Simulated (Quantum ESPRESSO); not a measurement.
Input and output of a self-consistent single point for BaF₂ (Fm-3m, 3 atoms in the cell) (Quantum ESPRESSO).

Level of theory: PBE, SSSP 1.1.2 efficiency (PBE) pseudopotentials (plane waves; Quantum ESPRESSO 7.5).

The change in words: lattice scaled by 0.98. Reference geometry:
```xyz
3
Lattice="0.0000 3.1000 3.1000 3.1000 0.0000 3.1000 3.1000 3.1000 0.0000" Properties=species:S:1:pos:R:3 pbc="T T T"
Ba     0.0000     0.0000     0.0000
F      1.5500     1.5500     1.5500
F      4.6500     4.6500     4.6500
```

Reference input (self-consistent single point, DFT, PBE, plane waves, SSSP 1.1.2 efficiency (PBE) pseudopotentials): ecutwfc = 45 Ry; ecutrho = 360 Ry; occupations = smearing; smearing = fd; degauss = 0.000734986 Ry; potentials = {Ba: Ba.pbe-spn-kjpaw_psl.1.0.0.UPF, F: f_pbe_v1.4.uspp.F.UPF}; K_POINTS = automatic 6 6 6 0 0 0; conv_thr = 1e-08 Ry; mixing_beta = 0.7. This run's input differs from it in these lines:

```diff
@@ -26,5 +26,5 @@
 CELL_PARAMETERS {angstrom}
-   0.0000000000     3.1000000000     3.1000000000
-   3.1000000000     0.0000000000     3.1000000000
-   3.1000000000     3.1000000000     0.0000000000
+   0.0000000000     3.0380000000     3.0380000000
+   3.0380000000     0.0000000000     3.0380000000
+   3.0380000000     3.0380000000     0.0000000000
 ATOMIC_POSITIONS {alat}
```

Log, with long lists cut:

```
     Self-consistent Calculation

     iteration #  1     ecut=    45.00 Ry     beta= 0.70

     total energy              =    -533.76108811 Ry
     estimated scf accuracy    <       0.41806355 Ry

     iteration #  2     ecut=    45.00 Ry     beta= 0.70

     total energy              =    -533.83763391 Ry
     estimated scf accuracy    <       0.52075632 Ry

     iteration #  3     ecut=    45.00 Ry     beta= 0.70

     total energy              =    -533.94659665 Ry
     estimated scf accuracy    <       0.00341648 Ry

   [... 6 blocks of this kind left out ...]

     iteration # 10     ecut=    45.00 Ry     beta= 0.70

     total energy              =    -533.94770258 Ry
     estimated scf accuracy    <       0.00000001 Ry

     iteration # 11     ecut=    45.00 Ry     beta= 0.70
     End of self-consistent calculation

     the Fermi energy is     7.4307 ev

!    total energy              =    -533.94770258 Ry
     estimated scf accuracy    <          1.8E-10 Ry
     smearing contrib. (-TS)   =       0.00000000 Ry
     internal energy E=F+TS    =    -533.94770258 Ry

     convergence has been achieved in  11 iterations

     Forces acting on atoms (cartesian axes, Ry/au):

     atom    1 type  1   force =     0.00000000    0.00000000    0.00000000
   [... zero for the other atoms too ...]

     Total force =     0.000000     Total SCF correction =     0.000000

          total   stress  (Ry/bohr**3)                   (kbar)     P=       60.67
   0.00041242  -0.00000000  -0.00000000           60.67       -0.00       -0.00
  -0.00000000   0.00041242  -0.00000000           -0.00       60.67       -0.00
  -0.00000000  -0.00000000   0.00041242           -0.00       -0.00       60.67

   JOB DONE.
```

The run converged in 11 iterations. Against the reference run the free energy goes up by 27.8 meV/atom, the pressure goes from 1.78 to 6.07 GPa and the gap on the mesh goes from 6.804 to 7.083 eV.

The starting cell has typed, rounded lattice constants, without a prior relaxation at this level. For this run, on top of that: lattice scaled by 0.98. With a pressure of about 6 GPa the cell is away from its equilibrium volume at this level.
